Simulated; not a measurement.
Start of a relaxation of BeS/ZnO zinc blende (001) superlattice Be7Zn5O6S6 on ZnO, with like interfaces (ZnO held in this type, which need not be the stable form):

```xyz
24
Lattice="3.2656 0.0000 0.0000 0.0000 3.2656 0.0000 0.0000 0.0000 29.0315" Properties=species:S:1:pos:R:3 pbc="T T T"
Be     0.0000     0.0000     0.0000
S      1.6328     0.0000     1.2563
Be     1.6328     1.6328     2.5126
S      0.0000     1.6328     3.7688
Be     0.0000     0.0000     5.0251
S      1.6328     0.0000     6.2814
Be     1.6328     1.6328     7.5377
S      0.0000     1.6328     8.7939
Be     0.0000     0.0000    10.0502
S      1.6328     0.0000    11.3065
Be     1.6328     1.6328    12.5628
S      0.0000     1.6328    13.8190
Be     0.0000     0.0000    15.0753
O      1.6328     0.0000    16.2807
Zn     1.6328     1.6328    17.4353
O      0.0000     1.6328    18.5898
Zn     0.0000     0.0000    19.7443
O      1.6328     0.0000    20.8989
Zn     1.6328     1.6328    22.0534
O      0.0000     1.6328    23.2079
Zn     0.0000     0.0000    24.3625
O      1.6328     0.0000    25.5170
Zn     1.6328     1.6328    26.6715
O      0.0000     1.6328    27.8261
```

Calculation: PBE (plane waves to 420 eV, PAW). No spin–orbit coupling. Its k-point mesh 7×7×1, Fermi–Dirac width 0.01 eV.

Held fixed: cell quantities a, b, angles; free forces relaxed under 0.02 eV/Å.

**Question.** What does it relax into, and how much energy is released?

**Answer.** The energy falls by 1.156 eV, and the end has space group P-4m2, which the start had and the run cannot lower.

```xyz
24
Lattice="3.2656 0.0000 0.0000 0.0000 3.2656 0.0000 0.0000 0.0000 28.3261" Properties=species:S:1:pos:R:3 pbc="T T T"
Be     0.0000     0.0000    -0.2424
S      1.6328     0.0000     1.0288
Be     1.6328     1.6328     2.2863
S      0.0000     1.6328     3.5540
Be     0.0000     0.0000     4.8210
S      1.6328     0.0000     6.0877
Be     1.6328     1.6328     7.3545
S      0.0000     1.6328     8.6213
Be     0.0000     0.0000     9.8880
S      1.6328     0.0000    11.1550
Be     1.6328     1.6328    12.4227
S      0.0000     1.6328    13.6802
Be     0.0000     0.0000    14.9515
O      1.6328     0.0000    15.7348
Zn     1.6328     1.6328    16.8951
O      0.0000     1.6328    18.0520
Zn     0.0000     0.0000    19.2087
O      1.6328     0.0000    20.3626
Zn     1.6328     1.6328    21.5176
O      0.0000     1.6328    22.6726
Zn     0.0000     0.0000    23.8264
O      1.6328     0.0000    24.9831
Zn     1.6328     1.6328    26.1401
O      0.0000     1.6328    27.3004
```
